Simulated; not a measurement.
# A computed series for CsSnI3: response to strain

Base system: CsSnI₃ in the cubic perovskite structure (space group Pm-3m, No. 221; a = 6.0305 Å). Axes: x, y, z lie along the cube axes.

Strains are applied to the cell and any free atomic positions relax.

All numbers come from LDA/PAW, spin-orbit coupling left out.

Notes on the quantities. energy relative to the base: free energy F.

```json
[
 {"case": "base", "energy relative to the base": "0 meV/atom", "volume per atom": "43.86 Å³"},
 {"case": "tensor shear ε_xy = +2.00 %", "energy relative to the base": "+1.0 meV/atom", "volume per atom": "43.84 Å³"},
 {"case": "tensor shear ε_xy = +1.00 %", "energy relative to the base": "+0.2 meV/atom", "volume per atom": "43.86 Å³"},
 {"case": "tensor shear ε_xy = +1.67 %", "energy relative to the base": "+0.7 meV/atom", "volume per atom": "43.85 Å³"},
 {"case": "tensor shear ε_xy = +0.67 %", "energy relative to the base": "+0.1 meV/atom", "volume per atom": "43.86 Å³"},
 {"case": "tensor shear ε_xy = +1.33 %", "energy relative to the base": "+0.4 meV/atom", "volume per atom": "43.85 Å³"},
 {"case": "tensor shear ε_xy = +0.33 %", "energy relative to the base": "0.0 meV/atom", "volume per atom": "43.86 Å³"}
]
```

No phonon test of stability was made. All final runs are without spin polarisation. Many cubic perovskites are stable only at high temperature; tilts and polar distortions were not tested.
